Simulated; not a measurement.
Consider C in the diamond structure (space group Fd-3m, No. 227).

```
CELL_PARAMETERS angstrom
      0.00000     1.77690     1.77690
      1.77690     0.00000     1.77690
      1.77690     1.77690     0.00000
ATOMIC_POSITIONS crystal
  C  0.00000 0.00000 0.00000
  C  0.25000 0.25000 0.25000
```

Cartesian axes are those of the cell as printed.

The values are results of plane-wave PAW DFT at the PBEsol level (unnamed code 420 eV), without spin-orbit coupling, not measurements.

Now apply this change: uniaxial strain ε_zz = −2.50 %, all other strain components held at zero; the atoms relax in the strained cell.

Problem. Predict the stress tensor and what it implies for the stiffness.

Solution. Stress of the strained cell less that of the base (GPa, compression positive):
```
   4.09    0.00    0.00
   0.00    4.09    0.00
   0.00    0.00   27.64
```

Then −Δσ_ii/ε with ε = -0.0250 gives secant stiffness values (nonlinear terms included at this strain): C33 ≈ 1110 GPa, C13 ≈ 163 GPa and C23 ≈ 163 GPa.

As a check, the harmonic strain energy −½ V₀ Δσ:ε is 12 meV/atom; the computed energy rise is 12 meV/atom.

No phonon test of stability was made.
